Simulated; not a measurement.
Band offsets of ZnSe less GaAs at a (110) junction, both in the zinc blende type on the lattice of GaAs strained by +2 %, plain interfaces, from a 7/7 superlattice relaxed at PBE. Every level ran on that geometry; hybrids on coarser meshes.

Methods: PBE (plane waves to 420 eV, PAW); r2SCAN (plane waves to 500 eV, PAW); HSE06 (plane waves to 420 eV, PAW); HSE06 with spin-orbit coupling (plane waves to 420 eV, PAW). Geometries and values that name no level are of the first. Values not marked SOC have no spin–orbit coupling; PBE gaps are too small against experiment. Its k-point mesh 8×5×1, Fermi–Dirac width 0.01 eV. HSE06 ran on meshes of its own (5×4×5, 4×3×1, 4×3×4); its edges and gaps are taken over the mesh and over extra points off it, mostly where PBE has its edges.

| level | valence offset (eV) | conduction offset (eV) | alignment |
|---|---|---|---|
| r2SCAN | -0.81 | +0.39 | type I |
| HSE06 | ? | ? | ? |
| HSE06+SOC | ? | ? | ? |

**Question.** What belongs in the gaps?

**Answer.** 
- HSE06, valence offset (eV): -0.99
- HSE06, conduction offset (eV): +0.38
- HSE06, alignment: type I
- HSE06+SOC, valence offset (eV): -0.96
- HSE06+SOC, conduction offset (eV): +0.37
- HSE06+SOC, alignment: type I

**Question.** Why is there no PBE row?

**Answer.** PBE closes the gap, or all but closes it, in a layer or in the superlattice, so band counts don't tell its edges and its line-up can't be trusted.
